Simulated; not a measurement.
A computed series for MoP: response to strain

Take MoP (space group P-6m2, No. 187; a = 3.235 Å, c = 3.182 Å) as the base. Axes: x lies along a and z along c of the hexagonal cell.

Strains are applied to the cell and any free atomic positions relax.

All numbers come from r2SCAN (PAW, without spin-orbit coupling).

Notes on the quantities. pressure: mean of the normal stresses, compression positive; energy relative to the base: free energy F.

| variant | pressure | shortest interatomic distance | energy relative to the base |
|---|---|---|---|
| base | 0.0 GPa | 245.3 pm | 0 meV/atom |
| isotropic strain −0.98 % | 7.3 GPa | 242.9 pm | +9.4 meV/atom |
| isotropic strain +1.35 % | -8.6 GPa | 248.6 pm | +16 meV/atom |
| uniaxial strain ε_zz = +2.08 % | -5.3 GPa | 247.5 pm | +9.6 meV/atom |
| tensor shear ε_yz = +3.11 % | 1.2 GPa | 238.4 pm | +30 meV/atom |

Without a gap, meshes like the base's 17×17×15 leave anisotropic stresses uncertain by several tenths of a GPa, and small strain energies with them. Whether these cells are dynamically stable was not tested. All final runs are without spin polarisation. An odd electron count without spin: MoP.
